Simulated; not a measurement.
Start from KZnF$_{3}$ in the cubic perovskite structure (space group Pm-3m, No. 221; a = 4.127 Å).

The values are results of Kohn–Sham DFT with the PBE functional, run with PAW and 420 eV plane waves, spin-orbit coupling left out, not measurements.

Base values:

Smallest direct gap: 5.22 eV
Lattice parameter a: 4.127 Å

One thing is altered: cell and atoms relaxed at a pressure of 3 GPa.

Task: Estimate the effect on the mean gap deformation potential ΔEg/Δln V (Eg being the fundamental gap, which is indirect, from R to Γ), smallest direct gap and lattice parameter a.

Result: The mean gap deformation potential ΔEg/Δln V amounts to -2.6 eV, as the indirect gap grows from 3.71 eV to 3.81 eV; the smallest direct gap grows by 0.32 eV, from 5.22 eV to 5.54 eV; the lattice parameter a decreases by 0.053 Å to 4.074 Å.

Load acts through the strain it causes; cell and atoms are relaxed under it. Stability against distortions was not tested. Many cubic perovskites are stable only at high temperature; tilts and polar distortions were not tested.
